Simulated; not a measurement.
Data:

```xyz
6
Lattice="3.4348 0.0000 0.0000 1.7174 2.9746 0.0000 0.0000 0.0000 13.8094" Properties=species:S:1:pos:R:3 pbc="T T T"
Mo     1.7174     0.9915    10.3571
Mo     3.4348     1.9831     3.4524
Te     1.7174     0.9915     1.6110
Te     3.4348     1.9831     8.5158
Te     3.4348     1.9831    12.1984
Te     1.7174     0.9915     5.2937
```

No spin polarisation.

Computed with PBE-D3(BJ), spin-orbit coupling left out, earlier PAW set. Γ-centred 11×11×3 mesh, Fermi–Dirac width 0.05 eV.

**Question.** Predict the band gap and smallest direct gap.

**Answer.** 
- Band gap: 0.60 eV
- Smallest direct gap: 0.90 eV

With Te present, leaving out spin-orbit coupling can change the band edges. The cells carry an imposed strain or load. No phonon test of stability was made. The cell was made from MoTe2 in the 2H-MoS2 type structure (space group P6_3/mmc, No. 194; layered, stacked along the Cartesian z axis) by this change: biaxial strain −1.77 %, plane normal [001], relaxed out of plane.
